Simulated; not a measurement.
Given:

```
SnTe
1.0
    4.39607     0.00000     0.00000
    0.00000     4.39607     0.00000
    2.19804    -2.19804     3.20989
Sn Te
1 1
Direct
  0.00000   0.00000   0.00000
  0.50000   0.50000   0.00000
```

No spin polarisation.

The values are results of PBE/PAW, no spin-orbit coupling, not measurements. Γ-centred 13×13×13 mesh, Fermi–Dirac width 0.05 eV.

Predict the space group.

I4/mmm (No. 139).

Estimate the mean in-plane stress (compression positive).

+4.3 GPa.

The cells carry an imposed strain or load. Stability against distortions was not tested. The cell was made from SnTe in the rock salt structure (space group Fm-3m, No. 225) by this change: biaxial strain −3.00 %, plane normal [001], relaxed out of plane.
